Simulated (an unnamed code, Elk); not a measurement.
An unnamed-code input for a self-consistent single point of SrSbPt (P-6m2, 3 atoms in the cell) (DFT, PBEsol, plane waves, PAW files made with PBE):

Unnamed-code input:
```yaml
# SrSbPt
crystal:
  lattice:
    - [4.507170, 0.000000, 0.000000]
    - [-2.253585, 3.903324, 0.000000]
    - [0.000000, 0.000000, 4.639980]
  atoms:
    - { symbol: Sr, position: [0.000000, 0.000000, 0.000000] }
    - { symbol: Sb, position: [0.666667, 0.333333, 0.500000] }
    - { symbol: Pt, position: [0.333333, 0.666667, 0.500000] }
basis:
  ecutwfc: 420.0 eV
kpoints:
  mp_grid:
    grid: [6, 6, 5]
hamiltonian:
  xc: pbesol
  pseudopotentials:
    paw: { folder: ./paw }
    kind: paw
scf:
  occupations:
    method: gaussian
    width: 0.1 eV
output:
  forces: true
  eigenvalues: true
  stress: true
```

Translate this input to Elk.

This is the input that was run; spellings and numerical settings could be chosen otherwise. It computes the energy and forces, but not the stress that the unnamed-code input also asks for.

```
tasks
  0

xctype
  22

tforce
  .true.

rgkmax
  8.0

gmaxvr
  18.0

lmaxapw
  10

lmaxo
  8

nxlo
  2

lorbcnd
  .true.

lradstp
  2

nrmtscf
  2.0

rmtscf
  0.85

lmaxi
  4

stype
  0

swidth
  0.00367493

maxscl
  100

avec
    8.5173172035   -0.0000000711    0.0000000000
   -4.2586585402    7.3762131059    0.0000000000
    0.0000000000    0.0000000000    8.7682914237

sppath
  'species/'

atoms
  3
  'Sr.in'
  1
  0.0000000000  0.0000000000  0.0000000000    0.0 0.0 0.0
  'Sb.in'
  1
  0.6666666667  0.3333333333  0.5000000000    0.0 0.0 0.0
  'Pt.in'
  1
  0.3333333333  0.6666666667  0.5000000000    0.0 0.0 0.0

ngridk
  6 6 5
```

Basis, cutoffs, solver keys and any potentials are the target program's own. This input uses DFT, PBEsol, all-electron FP-LAPW, Elk's shipped species files, APW+lo basis with extra local orbitals.

The starting cell comes from a database of computed structures (which also holds hypothetical and non-ambient phases and stackings), without a prior relaxation at this level.
